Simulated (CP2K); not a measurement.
## Worked example: self-consistent single point of Al2CdS4 (I-4, 7 atoms in the cell) in CP2K

Method: PBEsol, GPW, DZVP-MOLOPT-SR-GTH basis, GTH-PBE potentials (GTH_POTENTIALS) in CP2K 2026.2.

Input as run:

```
&GLOBAL
  PROJECT bulk
  RUN_TYPE ENERGY_FORCE
  PRINT_LEVEL MEDIUM
&END GLOBAL
&FORCE_EVAL
  METHOD Quickstep
  STRESS_TENSOR ANALYTICAL
  &DFT
    BASIS_SET_FILE_NAME BASIS_MOLOPT
    POTENTIAL_FILE_NAME GTH_POTENTIALS
    &QS
      METHOD GPW
      EPS_DEFAULT 1E-10
    &END QS
    &MGRID
      CUTOFF 500
      REL_CUTOFF 50
      NGRIDS 5
    &END MGRID
    &SCF
      SCF_GUESS ATOMIC
      EPS_SCF 1E-7
      MAX_SCF 100
      ADDED_MOS 8
      &DIAGONALIZATION
        ALGORITHM STANDARD
      &END DIAGONALIZATION
      &MIXING
        METHOD BROYDEN_MIXING
        ALPHA 0.2
        NBUFFER 8
      &END MIXING
    &END SCF
    &KPOINTS
      SCHEME MONKHORST-PACK 6 6 6
      GAMMA_CENTERED T
    &END KPOINTS
    &XC
      &XC_FUNCTIONAL
        &PBE
          PARAMETRIZATION PBESOL
        &END PBE
      &END XC_FUNCTIONAL
    &END XC
    &PRINT
      &MO
        EIGENVALUES T
        OCCUPATION_NUMBERS T
        NDIGITS 8
        FILENAME mo
        &EACH
          QS_SCF 0
        &END EACH
        ADD_LAST NUMERIC
      &END MO
      &MULLIKEN ON
      &END MULLIKEN
    &END PRINT
  &END DFT
  &SUBSYS
    &CELL
      A 6.44131500 0.00000000 0.00000000
      B 1.59061900 6.24183200 0.00000000
      C -4.01596700 -3.12091600 3.95252200
      PERIODIC XYZ
    &END CELL
    &COORD
      SCALED
      Al       0.75000000     0.25000000     0.50000000
      Al       0.50000000     0.50000000     0.00000000
      Cd       0.00000000     0.00000000     0.00000000
      S        0.60110000     0.14559000     0.01519000
      S        0.85441000     0.86960000     0.45551000
      S        0.13040000     0.58591000     0.98481000
      S        0.41409000     0.39890000     0.54449000
    &END COORD
    &KIND Al
      BASIS_SET DZVP-MOLOPT-SR-GTH-q3
      POTENTIAL GTH-PBE-q3
    &END KIND
    &KIND Cd
      BASIS_SET DZVP-MOLOPT-SR-GTH-q12
      POTENTIAL GTH-PBE-q12
    &END KIND
    &KIND S
      BASIS_SET DZVP-MOLOPT-SR-GTH-q6
      POTENTIAL GTH-PBE-q6
    &END KIND
  &END SUBSYS
  &PRINT
    &FORCES ON
    &END FORCES
    &STRESS_TENSOR ON
    &END STRESS_TENSOR
  &END PRINT
&END FORCE_EVAL
```

Output, abridged:

```
 GLOBAL| Method name                                                        CP2K
 GLOBAL| Project name                                                       bulk
 GLOBAL| Run type                                                   ENERGY_FORCE

 CELL| Volume [angstrom^3]:                                           158.913543
 CELL| Vector a [angstrom]:       6.441     0.000     0.000   |a| =     6.441315
 CELL| Vector b [angstrom]:       1.591     6.242     0.000   |b| =     6.441315
 CELL| Vector c [angstrom]:      -4.016    -3.121     3.953   |c| =     6.441315
 CELL| Angle (b,c), alpha [degree]:                                   128.569981
 CELL| Angle (a,c), beta  [degree]:                                   128.569982
 CELL| Angle (a,b), gamma [degree]:                                    75.703482
 CELL| Numerically orthorhombic:                                              NO
 CELL| Periodicity                                                           XYZ

 DFT| Spin restricted Kohn-Sham (RKS) calculation                            RKS
 DFT| Multiplicity                                                             1
 DFT| Number of spin states                                                    1
 DFT| Charge                                                                   0
 DFT| XC density smoothing                                                  NONE
 DFT| XC derivatives                                                          PW

 QS| Method:                                                                 GPW
 QS| Density plane wave grid type                        NON-SPHERICAL FULLSPACE
 QS| Number of grid levels:                                                    5
 QS| Density cutoff [a.u.]:                                                250.0
 QS| Multi grid cutoff [a.u.]: 1) grid level                               250.0
   [... lines left out ...]
 BRILLOUIN| Wavefunction type                                            COMPLEX
 BRILLOUIN| List of Kpoints [2 Pi/Bohr]                                      112
 BRILLOUIN| Number           Weight            X              Y              Z
 BRILLOUIN|     1           0.00926       -0.33333       -0.33333       -0.33333
 BRILLOUIN|     2           0.00926       -0.33333       -0.33333       -0.16667
 BRILLOUIN|     3           0.00926       -0.33333       -0.33333        0.00000
   [... 109 lines left out ...]
 *******************************************************************************

 Extrapolation method: initial_guess

 Re-scaling the density matrix to get the right number of electrons
                  # Electrons              Trace(P)               Scaling factor
                           42                42.000                        1.000

 Number of electrons:                                                         42
 Number of occupied orbitals:                                                 21
 Number of molecular orbitals:                                                29

 Number of orbital functions:                                                103
 Number of independent orbital functions:                                    103
 SCF WAVEFUNCTION OPTIMIZATION

  Step     Update method      Time    Convergence         Total energy    Change
     1 NoMix/Diag. 0.20E+00      -     1.77078066       -91.2554956224 -9.13E+01
     2 Broy./Diag. 0.20E+00      -     0.05425835       -90.6153460299  6.40E-01
     3 Broy./Diag. 0.20E+00      -     0.12623520       -90.9461868796 -3.31E-01
     4 Broy./Diag. 0.20E+00      -     0.00659976       -91.2163750572 -2.70E-01
     5 Broy./Diag. 0.20E+00      -     0.00299950       -91.1203581897  9.60E-02
     6 Broy./Diag. 0.20E+00      -     0.00109787       -91.1047005905  1.57E-02
     7 Broy./Diag. 0.20E+00      -     0.00044958       -91.1002246935  4.48E-03
   [... 4 lines left out ...]
    12 Broy./Diag. 0.20E+00      -     0.00000429       -91.0975269290  3.83E-06
    13 Broy./Diag. 0.20E+00      -     0.00000218       -91.0975166507  1.03E-05
    14 Broy./Diag. 0.20E+00      -     0.00000027       -91.0975128301  3.82E-06
    15 Broy./Diag. 0.20E+00      -     0.00000034       -91.0975133189 -4.89E-07
    16 Broy./Diag. 0.20E+00      -     0.00000005       -91.0975139132 -5.94E-07
  *** SCF run converged in    16 steps ***

  Electronic density on regular grids:        -41.9999999982        0.0000000018
  Core density on regular grids:               41.9999999944       -0.0000000056
  Total charge density on r-space grids:       -0.0000000038
  Total charge density g-space grids:          -0.0000000038

  Overlap energy of the core charge distribution:               0.00000000034000
  Self energy of the core charge distribution:               -181.85955147604304
  Core Hamiltonian energy:                                     48.09763378018690
  Hartree energy:                                              59.76815817294669
  Exchange-correlation energy:                                -17.10375439059085

  Total energy:                                               -91.09751391316028

                     Mulliken Population Analysis

 #  Atom  Element  Kind  Atomic population                           Net charge
       1     Al       1          2.815091                              0.184909
       2     Al       1          2.745410                              0.254590
       3     Cd       2         11.954310                              0.045690
       4     S        3          6.121298                             -0.121298
       5     S        3          6.121298                             -0.121298
       6     S        3          6.121296                             -0.121296
       7     S        3          6.121298                             -0.121298
 # Total charge                             42.000000                  0.000000

 ENERGY| Total FORCE_EVAL ( QS ) energy [hartree]            -91.097513629775534

 FORCES| Atomic forces [hartree/bohr]
 FORCES|   Atom     x               y               z               |f|
 FORCES|      1  9.02827124E-08  6.49038645E-08 -1.28999340E-09   1.11198668E-07
 FORCES|      2  1.12167757E-07  6.76068647E-08 -8.39739768E-09   1.31235705E-07
 FORCES|      3  1.74002898E-08 -1.59489425E-10  2.69370940E-08   3.20687162E-08
 FORCES|      4 -3.74581435E-04 -2.77743872E-03 -3.82337697E-03   4.74053673E-03
 FORCES|      5  3.92529777E-03 -1.79168382E-03  1.96312426E-03   4.74045887E-03
 FORCES|      6 -2.78401098E-03  3.22812543E-04  3.82342716E-03   4.74062447E-03
 FORCES|      7 -7.66926035E-04  4.24617712E-03 -1.96317568E-03   4.74049095E-03
 FORCES| Sum    -8.35598160E-10 -5.20107997E-10  1.60307579E-08
 FORCES| Total atomic force                                       1.60609445E-08

 STRESS| Analytical stress tensor [bar]
 STRESS|                        x                   y                   z
 STRESS|      x        3.70154466679E+03  -1.86156392323E+02  -7.40179737944E-03
 STRESS|      y       -1.86156392323E+02   3.79658961012E+03   5.43762067771E-02
 STRESS|      z       -7.40179737944E-03   5.43762067771E-02   3.94113611305E+03
 STRESS| 1/3 Trace                                             3.81309012999E+03
```

The run converged in 16 iterations.

The starting cell comes from a database of computed structures (which also holds hypothetical and non-ambient phases and stackings), without a prior relaxation at this level. Values carry the incompleteness of an atom-centred basis. The potentials were made for another functional than the one used.
